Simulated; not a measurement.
# By hand: energy of one form of Si(CN2)2 over another

This concerns the energy of one form of Si(CN2)2 over another. The value is E(A) − E(B), in meV per atom.

A: Si(CN2)2 (spinel, Fd-3m), 14 atoms in the cell; this is a structure built by hand that this text hasn't matched to a measured one.
```yaml
crystal:
  lattice:
    - [0.00000, 3.62759, 3.62759]
    - [3.62759, 0.00000, 3.62759]
    - [3.62759, 3.62759, 0.00000]
  atoms:
    - { symbol: C, position: [0.12500, 0.12500, 0.12500] }
    - { symbol: C, position: [0.12500, 0.62500, 0.12500] }
    - { symbol: C, position: [0.12500, 0.12500, 0.62500] }
    - { symbol: C, position: [0.62500, 0.12500, 0.12500] }
    - { symbol: Si, position: [0.75000, 0.75000, 0.75000] }
    - { symbol: Si, position: [0.50000, 0.50000, 0.50000] }
    - { symbol: N, position: [0.36130, 0.36130, 0.36130] }
    - { symbol: N, position: [0.36130, 0.91611, 0.36130] }
    - { symbol: N, position: [0.36130, 0.36130, 0.91611] }
    - { symbol: N, position: [0.91611, 0.36130, 0.36130] }
    - { symbol: N, position: [0.88870, 0.88870, 0.88870] }
    - { symbol: N, position: [0.88870, 0.33389, 0.88870] }
    - { symbol: N, position: [0.88870, 0.88870, 0.33389] }
    - { symbol: N, position: [0.33389, 0.88870, 0.88870] }
```

B: Si(CN2)2 (Pn-3m), 14 atoms in the cell; this is a cell whose start was taken from, or built on, an entry of a structure database, and that this text hasn't matched to a measured one.
```
CELL_PARAMETERS angstrom
      6.68389     0.00000     0.00000
      0.00000     6.68389     0.00000
      0.00000     0.00000     6.68389
ATOMIC_POSITIONS crystal
  Si 0.50000 0.50000 0.50000
  Si 0.00000 0.00000 0.00000
  C  0.75000 0.25000 0.25000
  C  0.25000 0.25000 0.75000
  C  0.25000 0.75000 0.25000
  C  0.75000 0.75000 0.75000
  N  0.14565 0.85435 0.14565
  N  0.64565 0.64565 0.64565
  N  0.85435 0.14565 0.14565
  N  0.35435 0.35435 0.64565
  N  0.14565 0.14565 0.85435
  N  0.64565 0.35435 0.35435
  N  0.85435 0.85435 0.85435
  N  0.35435 0.64565 0.35435
```

Method: PAW, neutral cells at 0 K with nuclei at rest, on structures from PBE. The program runs with its PAW set soft_1. A dispersion term (D3(BJ), or D4 for r2SCAN) was computed beside these levels and is taken off wherever the name lacks it. No phonons were computed, so the higher form may be unstable once its symmetry is let go.

Total energies of the cells in eV, at zero smearing width. They compare only within one column; the weights balance every element.

```tsv
cell	atoms	weight	PBE
A: Si(CN2)2 (spinel)	14	+1	-5329.12954
B: Si(CN2)2 (Pn-3m)	14	−1	-5349.79564
```

PBE: (-5329.12954) − (-5349.79564) = 20.666 eV; dividing by 14 atoms gives 1476 meV/atom.

What follows from the PBE value: Against the thermal energy at 300 K, k_BT = 25.9 meV, the difference of 1476.1 meV per atom is 57 k_BT. To turn the order at 1000 K, where k_BT = 86.2 meV, the higher one would need 17 k_B per atom more entropy.
